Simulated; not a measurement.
System: HgF (I4/mmm, No. 139; structure not from a measured cell). Method: PBE-D3(BJ) (PAW).

Run with plane-wave cutoff 500 eV, scalar-relativistic PAW data made under PBE.

Computed at the level's own relaxed cell.

Q: What does this level give for the volume per atom, equilibrium lattice constant a and lattice parameter c?

A: 
* **volume per atom**: 19.24 Å³/atom
* **equilibrium lattice constant a**: 3.750 Å
* **lattice parameter c**: 10.943 Å

Note: the relaxation could not lower the start's symmetry, so the cell can be a saddle point above a distorted one.

Spin–orbit coupling is not included; it can shift volumes and moduli of such heavy elements.

It cost around 120 core-seconds (rough) of CPU time.

The program is a quantum-chemistry and plane-wave code.
